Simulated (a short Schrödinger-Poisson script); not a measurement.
Structure: MOS inversion layer, HfO2 on p-type Si(110), at 400 K.

```tsv
layer	material	thickness (nm)	Na (cm⁻³)
1	HfO2	4.6	-
2	Si	210	4.1e18
```

Constants are typed, rounded textbook-type inputs, not results; the design itself was drawn at random and stands for no fabricated device. HfO2: permittivity 22, conduction-band edge (eV) 1.55, gap (eV) 5.7, electron mass (mₑ) 0.2. Si: permittivity 11.7, conduction-band edge (eV) 0, gap (eV) 1.124, Nv at 300 K (cm⁻³) 3.1e19.

Channel valleys (confinement mass, in-plane density-of-states mass, number): Δ4 0.315, 0.324, 4; Δ2 0.19, 0.417, 2. At the gate the conduction-band edge of layer 1 lies 1.85 eV − eVg above the Fermi level of the channel; the field vanishes at the back. Gaps are held at their typed values at every temperature. Mesh 0.03 nm at interfaces.

Solved with a short Schrödinger-Poisson script written for these runs: 1D Poisson equation in equilibrium, electrons quantum, Hartree (BenDaniel-Duke, 12 states a valley, the channel's in-plane mass for all, wave functions ending at the dielectric), parabolic valleys, classical holes, full ionisation, no traps, pinning or gate leakage.

The same stack at other levels of the model or other numerical settings:

```
run                                          sheet density of all electrons at Vg = 1.3 V (cm⁻²)  sheet density of all electrons at Vg = 0.7 V (cm⁻²)  capacitance at Vg = 1.3 V (μF/cm²)  centroid of the channel electrons at Vg = 1.3 V (nm)  rough cost against the base
-------------------------------------------  ---------------------------------------------------  ---------------------------------------------------  ----------------------------------  ----------------------------------------------------  ---------------------------
base                                                                                     8.12e12                                              1.66e11                                2.73                                                  1.46                      about 1
electrons treated as classical, Boltzmann                                                    ___                                              2.43e12                                3.87                                                  0.22                         0.03
electrons treated as classical, Fermi-Dirac                                              1.40e13                                                  ___                                 ___                                                  0.37                          0.2
mesh six times as coarse                                                                 8.13e12                                              1.67e11                                2.74                                                  1.45                          0.3
one subband a valley                                                                     8.12e12                                              1.65e11                                2.73                                                  1.46                          0.5
```

**Question.** Some entries are withheld; supply them.

**Answer.** 
- electrons treated as classical, Fermi-Dirac, sheet density of all electrons at Vg = 0.7 V (cm⁻²): 2.23e12
- electrons treated as classical, Fermi-Dirac, capacitance at Vg = 1.3 V (μF/cm²): 3.43
- electrons treated as classical, Boltzmann, sheet density of all electrons at Vg = 1.3 V (cm⁻²): 1.58e13

The classical rows ignore confinement, and Boltzmann statistics overrate the density once the band edge passes the Fermi level.
